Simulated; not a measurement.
A junction of BeTe and ZnSe (zinc blende or diamond type) with the (110) plane, the lattice of BeTe, plain interfaces has a valence offset of -0.69 eV and a conduction offset of -1.12 eV (ZnSe less BeTe; cell of 7/7 layers).

Plane-wave PAW runs of the program at 420 eV without spin–orbit coupling: superlattices relaxed at PBE give the line-up of the potential, and HSE06 the edges of the strained bulks, on coarser meshes and at the points of PBE's edges. Conduction edges are the lowest valleys, and lattices are PBE's, which mostly lie over measured ones. Materials are held in the type named, stable or not, and perovskites are cubic and untilted by symmetry.

The pair is picked from cases where an offset moves by 0.05 eV or more; larger jumps than 0.2 eV per 1 % of strain, or 0.6 eV, are left out as doubtful line-ups.

Question: How do they change on going to the lattice of ZnSe, all else kept?

Answer: The valence offset moves by -0.11 eV to -0.80 eV, and the conduction offset moves by -0.07 eV to -1.19 eV.
